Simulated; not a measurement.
## The (10-10) surface of 2H silicon carbide (a metastable polymorph) in its 1x1 cell (cut with top plane C + Si, bottom plane C + Si), relaxed from an ideal cut (the real face may reconstruct), outermost plane spacing 0.89 Å in the ideal cut

These are PBE (plane waves to 420 eV, PAW) values and carry that method's errors.

Set-up: 20 atoms, C10Si10, 11.6 Å thick at the start; mesh 8x5x1; 0.025 eV smearing; dipole correction on; all atoms relaxed; held to the start's symmetry, so lower structures may exist; no spin, no spin-orbit, no U.

| Quantity | Value |
|---|---|
| surface energy (mean of both faces) | 2.34 J/m² |
| surface energy before relaxation | 3.03 J/m² |
| ionisation potential (bulk valence edge below the top vacuum level) | 5.60 eV |
| electron affinity (the ionisation potential less the bulk band gap) | 3.29 eV |
| energy released by relaxation | 1.34 eV |
| cost | roughly 80 core-seconds |
